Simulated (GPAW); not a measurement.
**Convergence test for InAgS2 (I-42d, 8 atoms in the cell)**

```yaml
crystal:
  lattice:
    - [-2.93800, 2.93800, 5.59900]
    - [2.93800, -2.93800, 5.59900]
    - [2.93800, 2.93800, -5.59900]
  atoms:
    - { symbol: In, position: [0.50000, 0.50000, 0.00000] }
    - { symbol: In, position: [0.25000, 0.75000, 0.50000] }
    - { symbol: Ag, position: [0.00000, 0.00000, 0.00000] }
    - { symbol: Ag, position: [0.75000, 0.25000, 0.50000] }
    - { symbol: S, position: [0.37500, 0.38890, 0.51390] }
    - { symbol: S, position: [0.61110, 0.12500, 0.98610] }
    - { symbol: S, position: [0.87500, 0.86110, 0.48610] }
    - { symbol: S, position: [0.13890, 0.62500, 0.01390] }
```

Computed with PBEsol, GPAW PAW datasets PBEsol (made by gpaw-setup) (plane waves; GPAW 25.7.0).

The starting cell comes from a database of published, mostly measured structures (it also holds non-ambient and calculated ones), without a prior relaxation at this level.

Held fixed: mode = pw; ecut = 600 eV; xc = PBEsol; mesh shift (steps) = 0 0 0; occupations.name = methfessel-paxton; occupations.width = 0.05 eV; occupations.order = 0; symmetry.symmorphic = false; symmetry.tolerance = 0.0005; maxiter = 150.

One setting was refined from run 1 to run 6; energies are per atom, relative to the last run.

| run | ΔF (meV/atom) | pressure (GPa) | largest force (eV/Å) | gap on the mesh (eV) | k-points | plane waves |
|---|---|---|---|---|---|---|
| 1 | 182.8 | -0.21 | 0.384 | 0.330 | 1 | 3218 |
| 2 | 18.6 | -0.39 | 0.344 | 0.347 | 4 | 6486 |
| 3 | 2.7 | -0.41 | 0.365 | 0.357 | 6 | 6458 |
| 4 | 0.54 | -0.40 | 0.386 | 0.359 | 13 | 6486 |
| 5 | 0.12 | -0.39 | 0.389 | 0.360 | 18 | 6506 |
| 6 | 0.00 | -0.40 | 0.387 | 0.360 | 30 | 6486 |

Q: The k-points column counts the points left after symmetry. Which k-point meshes could runs 1 to 6 have used?

A: Several could match; the one computed here: kpts, over 1 1 1, 2 2 2, 3 3 3, 4 4 4, 5 5 5, 6 6 6 (with nbands, convergence.bands moved along).
